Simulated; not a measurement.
Start of a relaxation of (GaAs)6/(AlAs)6 wurtzite (0001) superlattice on GaAs -2.0% (GaAs and AlAs held in this type, which need not be the stable form):

```yaml
crystal:
  lattice:
    - [3.96859, 0.00000, 0.00000]
    - [-1.98430, 3.43690, 0.00000]
    - [0.00000, 0.00000, 40.48033]
  atoms:
    - { symbol: Ga, position: [0.33333, 0.66667, 0.00000] }
    - { symbol: As, position: [0.33333, 0.66667, 0.06286] }
    - { symbol: Ga, position: [0.66667, 0.33333, 0.08359] }
    - { symbol: As, position: [0.66667, 0.33333, 0.14645] }
    - { symbol: Ga, position: [0.33333, 0.66667, 0.16718] }
    - { symbol: As, position: [0.33333, 0.66667, 0.23004] }
    - { symbol: Ga, position: [0.66667, 0.33333, 0.25077] }
    - { symbol: As, position: [0.66667, 0.33333, 0.31363] }
    - { symbol: Ga, position: [0.33333, 0.66667, 0.33436] }
    - { symbol: As, position: [0.33333, 0.66667, 0.39722] }
    - { symbol: Ga, position: [0.66667, 0.33333, 0.41795] }
    - { symbol: As, position: [0.66667, 0.33333, 0.48082] }
    - { symbol: Al, position: [0.33333, 0.66667, 0.50142] }
    - { symbol: As, position: [0.33333, 0.66667, 0.56389] }
    - { symbol: Al, position: [0.66667, 0.33333, 0.58449] }
    - { symbol: As, position: [0.66667, 0.33333, 0.64697] }
    - { symbol: Al, position: [0.33333, 0.66667, 0.66757] }
    - { symbol: As, position: [0.33333, 0.66667, 0.73004] }
    - { symbol: Al, position: [0.66667, 0.33333, 0.75065] }
    - { symbol: As, position: [0.66667, 0.33333, 0.81312] }
    - { symbol: Al, position: [0.33333, 0.66667, 0.83372] }
    - { symbol: As, position: [0.33333, 0.66667, 0.89619] }
    - { symbol: Al, position: [0.66667, 0.33333, 0.91680] }
    - { symbol: As, position: [0.66667, 0.33333, 0.97927] }
```

Level of theory: PBE (plane waves to 420 eV, PAW). No spin–orbit coupling. Its k-point mesh 9×9×1, Fermi–Dirac width 0.01 eV.

Held fixed: cell quantities a, b, angles; free forces relaxed under 0.02 eV/Å.

Problem. What does it relax into, and how much energy is released?

Solution. The energy falls by 0.092 eV, and the end has space group P3m1, which the start had and the run cannot lower.

```yaml
crystal:
  lattice:
    - [3.96859, 0.00000, 0.00000]
    - [-1.98430, 3.43690, 0.00000]
    - [0.00000, 0.00000, 40.26390]
  atoms:
    - { symbol: Ga, position: [0.33333, 0.66667, 0.00094] }
    - { symbol: As, position: [0.33333, 0.66667, 0.06271] }
    - { symbol: Ga, position: [0.66667, 0.33333, 0.08436] }
    - { symbol: As, position: [0.66667, 0.33333, 0.14619] }
    - { symbol: Ga, position: [0.33333, 0.66667, 0.16784] }
    - { symbol: As, position: [0.33333, 0.66667, 0.22966] }
    - { symbol: Ga, position: [0.66667, 0.33333, 0.25130] }
    - { symbol: As, position: [0.66667, 0.33333, 0.31311] }
    - { symbol: Ga, position: [0.33333, 0.66667, 0.33475] }
    - { symbol: As, position: [0.33333, 0.66667, 0.39656] }
    - { symbol: Ga, position: [0.66667, 0.33333, 0.41824] }
    - { symbol: As, position: [0.66667, 0.33333, 0.48003] }
    - { symbol: Al, position: [0.33333, 0.66667, 0.50144] }
    - { symbol: As, position: [0.33333, 0.66667, 0.56311] }
    - { symbol: Al, position: [0.66667, 0.33333, 0.58466] }
    - { symbol: As, position: [0.66667, 0.33333, 0.64630] }
    - { symbol: Al, position: [0.33333, 0.66667, 0.66785] }
    - { symbol: As, position: [0.33333, 0.66667, 0.72949] }
    - { symbol: Al, position: [0.66667, 0.33333, 0.75105] }
    - { symbol: As, position: [0.66667, 0.33333, 0.81269] }
    - { symbol: Al, position: [0.33333, 0.66667, 0.83426] }
    - { symbol: As, position: [0.33333, 0.66667, 0.89591] }
    - { symbol: Al, position: [0.66667, 0.33333, 0.91743] }
    - { symbol: As, position: [0.66667, 0.33333, 0.97913] }
```
